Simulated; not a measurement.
## PtSe2 under a change: uniaxial strain ε_zz = +1.50 %

Start from PtSe$_{2}$ in the CdI2 type structure (space group P-3m1, No. 164; a = 3.7385 Å, c = 4.6350 Å; layered; relaxed with 0.1 eV smearing). Axes: x lies along a and z along c of the hexagonal cell.

One thing is altered: uniaxial strain ε_zz = +1.50 %, all other strain components held at zero, atoms relaxed at fixed cell.

Level of theory: PBEsol-D3(BJ), no spin-orbit coupling. Settings: 18×18×13 k-points, 0.1 eV Fermi–Dirac smearing.

The volume per atom rises by 0.28 Å³, from 18.70 Å³ to 18.98 Å³ and the space group stays P-3m1 (No. 164). The shortest interatomic distance increases by 0.003 Å (2.500 Å → 2.503 Å) and the energy grows by 1.1 meV/atom. The band gap remains zero and the largest internal atomic displacement amounts to 0.012 Å. The stress (xx, yy, zz, yz, xz, xy; compression positive) comes out as (-0.8, -0.8, -1.3, 0.0, 0.0, 0.0) GPa.

Final structure:

```
CELL_PARAMETERS angstrom
      3.73853     0.00000     0.00000
     -1.86927     3.23766     0.00000
      0.00000     0.00000     4.70457
ATOMIC_POSITIONS crystal
  Pt 0.00000 0.00000 0.00000
  Se 0.33333 0.66667 0.26942
  Se 0.66667 0.33333 0.73058
```

Cost of the whole job for the changed cell (relaxation, final SCF and bands): very roughly 50 core-seconds.

Stability against distortions was not tested. The final runs are not spin-polarised.
